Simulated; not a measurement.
# PBE against r2SCAN: Hf, biaxial strain −4.54 %, plane normal [001], relaxed out of plane

Start from Hf in the hcp (Mg type) structure (space group P6_3/mmc, No. 194; a = 3.204 Å, c = 5.073 Å; relaxed with 0.1 eV smearing). Axes: x lies along a and z along c of the hexagonal cell.

(Cell as relaxed with PBE.)

Levels (PAW): PBE (420 eV, scalar-relativistic without spin-orbit coupling); r2SCAN (500 eV, no spin-orbit coupling).

Each level relaxes its own structure.

| base | PBE | r2SCAN |
|---|---|---|
| volume per atom | 22.55 Å³ | 22.36 Å³ |
| lattice parameter a | 3.204 Å | 3.198 Å |
| band gap | zero | zero |

It is then changed as follows: compressive biaxial strain of 4.54 % in the plane normal to [001], as in epitaxy on a mismatched substrate; the out-of-plane cell vector and the atoms relax.

| quantity | PBE | r2SCAN |
|---|---|---|
| pressure (mean of the normal stresses, compression positive) | 6.7 GPa | (withheld) |
| ratio −ε⊥/ε∥ | 0.78 | (withheld) |

Predict the r2SCAN column.


- pressure (mean of the normal stresses, compression positive), r2SCAN: 7.5 GPa
- ratio −ε⊥/ε∥, r2SCAN: 0.70

PBE's pressure lies 0.72 GPa below r2SCAN's; PBE's ratio −ε⊥/ε∥ lies 0.085 above r2SCAN's. Neither level is exact; r2SCAN is the comparison here, not a measurement.

Stability against distortions was not tested. All final runs are without spin polarisation.
